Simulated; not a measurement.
Data:

```yaml
crystal:
  lattice:
    - [0.00000, 1.78014, 1.78014]
    - [1.78014, 0.00000, 1.78014]
    - [1.78014, 1.78014, 0.00000]
  atoms:
    - { symbol: C, position: [0.00000, 0.00000, 0.00000] }
    - { symbol: C, position: [0.25000, 0.25000, 0.25000] }
```

Calculation: r2SCAN, finite-displacement electron-phonon coupling, linearised Boltzmann equation (plane waves, PAW, scalar-relativistic). Cell: relaxed with this functional, without spin-orbit coupling.

Question: What phonon-limited electron drift mobility does this give at 300 K?

Answer: 1730 cm²/(V·s).

Scattering by harmonic phonons alone: no impurities, screening or carrier-carrier scattering, bands fixed at 0 K. The fine mesh is 128×128×128; on one of 64×64×64 the mobility comes to 1765 cm²/(V·s). The mesh was bound by memory.
